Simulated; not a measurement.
Results of r²SCAN-D4 (PAW) for rutile FeF₂.

Numerical settings: plane-wave cutoff 560 eV, 12×12×16 k mesh (along the axes of the cell as run), Fermi–Dirac smearing 0.05 eV, spin-polarised with parallel moments, scalar-relativistic PAW data made under PBE.

Equation-of-state points:

```json
[
 {"V (Å³/atom)": "11.509", "E − E_lowest (meV/atom)": "7.17"},
 {"V (Å³/atom)": "11.749", "E − E_lowest (meV/atom)": "1.72"},
 {"V (Å³/atom)": "11.989", "E − E_lowest (meV/atom)": "0.00"},
 {"V (Å³/atom)": "12.229", "E − E_lowest (meV/atom)": "1.64"},
 {"V (Å³/atom)": "12.469", "E − E_lowest (meV/atom)": "6.30"}
]
```

Question: Estimate the bulk modulus and its pressure derivative from these points.

Answer: V0 = 11.987 Å³/atom, B0 = 112 GPa, B′ = 4.4 (fit to the energies at full precision).

Shape and atoms are relaxed at each volume.

Note: the magnetic order was assumed, not searched for or taken from measurement; the relaxation could not lower the start's symmetry, so the cell can be a saddle point above a distorted one; without U or exact exchange, gaps and moments of open d shells tend to come out too small; the bulk modulus comes from volumes at which shape and atoms were relaxed.

The computed numbers hold no vibrational or temperature effects.

Cost on a shared machine: around 80 core-minutes (rough).
